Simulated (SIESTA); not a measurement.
## A short convergence ladder for MnCuO2 (C2/m, 4 atoms in the cell)

```xyz
4
Lattice="2.7737 -1.4392 0.0000 2.7737 1.4392 0.0000 -1.4111 0.0000 5.6723" Properties=species:S:1:pos:R:3 pbc="T T T"
Mn     0.0000     0.0000     0.0000
Cu     2.0681     0.0000     2.8361
O      2.1437     0.0000     4.6514
O      1.9925     0.0000     1.0208
```
Moments meant for the start (each program seeds them in its own way; μB, in the order of the atoms Mn Cu O O): 4.0 0.0 0.0 0.0.

Base method: LDA PW92+U, numerical atomic orbitals DZP, PseudoDojo LDA standard norm-conserving potentials (rewritten from UPF to PSML) (SIESTA).

Base settings: XC.functional = LDA; XC.authors = PW92; potentials = PseudoDojo LDA standard; PAO.BasisSize = DZP; PAO.EnergyShift = 0.01 Ry; MeshCutoff = 300 Ry; kgrid.MonkhorstPack = 4 4 2; OccupationFunction = MP; OccupationMPOrder = 0; ElectronicTemperature = 0.1 eV.

Core times come from one kind of shared machine, to one figure; runs under 30 s give none.

**The force threshold of a relaxation**

On MnCuO2 (Cm, 4 atoms in the cell): one atom moved by 0.15 angstrom.

In this ladder: MD.TypeOfRun = CG; MD.Steps = 40.

The mesh stays at the base's, so the ladder's end is converged at best in this setting alone.

Only quantities that move along the ladder and can be compared are tabulated; the gap is left out on so coarse a mesh.

| MD.MaxForceTol | free energy less the last step's (meV/atom) | largest force left (eV/Å) | relaxation steps | core time / last (rough) |
|---|---|---|---|---|
| 0.2 eV/Ang | 0.47 | 0.1532 | 7 | 0.5 |
| 0.1 eV/Ang | 0.10 | 0.0510 | 11 | 0.7 |
| 0.05 eV/Ang | 0.05 | 0.0475 | 13 | 0.8 |
| 0.03 eV/Ang | 0.02 | 0.0210 | 14 | 0.7 |
| 0.02 eV/Ang | 0.01 | 0.0185 | 16 | 0.8 |
| 0.01 eV/Ang | 0.01 | 0.0080 | 18 | 0.7 |
| 0.005 eV/Ang | 0.00 | 0.0051 | 22 | 1.0 |
| 0.002 eV/Ang | 0.00 | 0.0019 | 35 | 1 |

The largest force left falls with the threshold by construction, so it has no limit other than zero to converge to; the free energy has settled to 0.01 meV/atom by the end of the ladder.

Coarsest MD.MaxForceTol that holds the free energy within 0.2 meV/atom of the last step, with all finer ones: 0.1 eV/Ang; the step before is off by 0.47 meV/atom.

On the base run: the starting cell comes from a database of computed structures (which also holds hypothetical and non-ambient phases and stackings), without a prior relaxation at this level. Its lattice was rescaled by up to half a per cent. With one magnetic atom in the cell only a parallel order is possible. With U or open f shells several self-consistent states can exist. Values carry the incompleteness of an atom-centred basis. In the base run, with a pressure of about -3 GPa the cell is away from its equilibrium volume at this level.

Left out of this page: 1 run of the series failed or unconverged.
